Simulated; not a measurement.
**(BP)n/(AlN)m (110) superlattices, zinc blende type**

Atoms and period relaxed at a fixed in-plane lattice; gaps on the mesh and listed points. Materials are held in the type named, stable or not.

Level of theory: PBE (plane waves to 420 eV, PAW). No spin–orbit coupling; PBE gaps are too small against experiment.

| n/m | in-plane lattice | period (Å) | PBE gap (eV) |
|---|---|---|---|
| (1) 10/8 | AlN | 28.78 | 0.53 |
| (2) 11/5 | AlN | 25.73 | 0.57 |
| (3) 4/8 | BP | … | 0.87 |
| (4) 7/1 | BP | 12.83 | 1.21 |
| (5) 7/7 | BP | 22.07 | 0.87 |
| (6) 7/7 | SiC | 22.41 | 0.43 |

**Question.** Complete the blanks.

**Answer.** 
- (3) 4/8, period (Å): 18.76
